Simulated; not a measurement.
Base system: a 12-atom supercell of Pd in the fcc (Cu type) structure (space group Fm-3m, No. 225; a = 3.943 Å) at its relaxed geometry.

All numbers come from PBE/PAW, no SOC.

For the base:

```
Quantity    Value
--------  -------
Pressure  0.1 GPa
```

Perturbation: one Pd atom is replaced by Se, atoms relaxed at fixed cell, starting from a slightly rattled geometry.

Task: What happens to the largest displacement of a host atom from its site in the perfect cell?

Result: The largest displacement of a host atom from its site in the perfect cell is 0.06 Å.

Task: Estimate the effect on the shift of the substituted atom off its lattice site.

Result: The shift of the substituted atom off its lattice site amounts to 0.37 Å.

Task: Estimate the effect on the pressure.

Result: The pressure grows by 2.64 GPa to 2.8 GPa.

The cell is small, so the values are those of an ordered compound at a high defect concentration; dilute-limit values will differ. All final runs are without spin polarisation. The defect cell is not spin-polarised.
